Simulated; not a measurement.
# By hand: energy change from cell B to cell A (Ti taken out, in a slab cell with eight atoms a plane)

This concerns the energy change from cell B to cell A (Ti taken out, in a slab cell with eight atoms a plane). Reaction: cell B → cell A + Ti (hcp). A negative value means that the right-hand side lies lower.

A: a slab of TiN (rock salt, Fm-3m) cut along (100), 31 atoms, square cell of 6.01 Å (36.1 Å²), symmetry P4mm, 6.4 Å thick under 16 Å of vacuum, in-plane vectors held at the crystal's; planes from bottom to top: Ti4N4 × 3 | Ti3N4, its two faces unlike (dipole correction applied); Ti missing from the crystal's sites; partly filled levels (a metallic host or states in the gap) with PBE; spin state with PBE: run without spin.

B: a slab of TiN (rock salt, Fm-3m) cut along (100), 32 atoms, square cell of 6.01 Å (36.1 Å²), symmetry P4/nmm, 6.4 Å thick under 16 Å of vacuum, in-plane vectors held at the crystal's; planes from bottom to top: Ti4N4 × 4; all atoms within 0.5 Å of the crystal's sites, so no reconstruction; partly filled levels (a metallic host or states in the gap) with PBE; spin state with PBE: run without spin.

The program with PAW potentials; structures come from PBE relaxations, nuclei static, no net charge. The program runs with its default PAW set. Other levels take these structures. The lattices are those relaxed with PBE, so at other levels the solids can be strained, which adds to the spread. Larger cells are relaxed from a start prepared with the learned potential CHGNet, on a coarser mesh till forces fall under 0.03 eV/Å, which some starts already meet. A dispersion term (D3(BJ), or D4 for r2SCAN) was computed beside these levels and is taken off wherever the name lacks it. Cell A has symmetry P4mm and got no random move, so less symmetric positions, which may lie lower, weren't tried.

Total energies of the cells in eV, at zero smearing width. They compare only within one column; the weights balance every element.

| cell | atoms | weight | PBE | LDA |
|---|---|---|---|---|
| A: TiN(100) slab with Ti sites empty | 31 | +1 | -43684.61958 | -42787.55357 |
| B: TiN(100) slab | 32 | −1 | -46187.75506 | -45242.12303 |
| Ti (hcp) | 2 | +1/2 | -4999.33129 | -4900.52481 |

PBE: (-43684.61958) − (-46187.75506) + 1/2 × (-4999.33129) = 3.470 eV.

LDA: (-42787.55357) − (-45242.12303) + 1/2 × (-4900.52481) = 4.307 eV.

What follows from the PBE value: Per mole of the reaction as written, 3.470 eV × 96.485 = 334.8 kJ.
